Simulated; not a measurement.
# Nb: response to strain

Consider Nb in the bcc (W type) structure (space group Im-3m, No. 229; relaxed with 0.1 eV smearing).

```xyz
1
Lattice="-1.6557 1.6557 1.6557 1.6557 -1.6557 1.6557 1.6557 1.6557 -1.6557" Properties=species:S:1:pos:R:3 pbc="T T T"
Nb     0.0000     0.0000     0.0000
```

Cartesian axes are those of the cell as printed.

Strains are applied to the cell and any free atomic positions relax.

The values are results of PBE (PAW, no spin-orbit coupling), not measurements.

Notes on the quantities. energy relative to the base: free energy F; pressure: mean of the normal stresses, compression positive.

```
change                          volume per atom  energy relative to the base  pressure
------------------------------  ---------------  ---------------------------  --------
base                                   18.16 Å³                   0 meV/atom   0.0 GPa
uniaxial strain ε_zz = −3.00 %         17.61 Å³                 +13 meV/atom         ?
uniaxial strain ε_zz = −2.00 %         17.79 Å³                +5.7 meV/atom   3.6 GPa
uniaxial strain ε_zz = −1.00 %         17.97 Å³                +1.4 meV/atom         ?
uniaxial strain ε_zz = −0.50 %         18.07 Å³                +0.3 meV/atom   0.9 GPa
uniaxial strain ε_zz = +0.50 %         18.25 Å³                +0.3 meV/atom  -0.8 GPa
uniaxial strain ε_zz = +1.00 %         18.34 Å³                +1.4 meV/atom  -1.6 GPa
uniaxial strain ε_zz = +1.50 %         18.43 Å³                +3.0 meV/atom         ?
uniaxial strain ε_zz = +2.50 %         18.61 Å³                +8.3 meV/atom  -3.9 GPa
uniaxial strain ε_zz = +3.00 %         18.70 Å³                 +12 meV/atom  -4.7 GPa
```

Question: What belongs in the blanks?

Answer: 
- uniaxial strain ε_zz = −3.00 %, pressure: 5.5 GPa
- uniaxial strain ε_zz = −1.00 %, pressure: 1.7 GPa
- uniaxial strain ε_zz = +1.50 %, pressure: -2.4 GPa

Stability against distortions was not tested. The final runs are not spin-polarised.
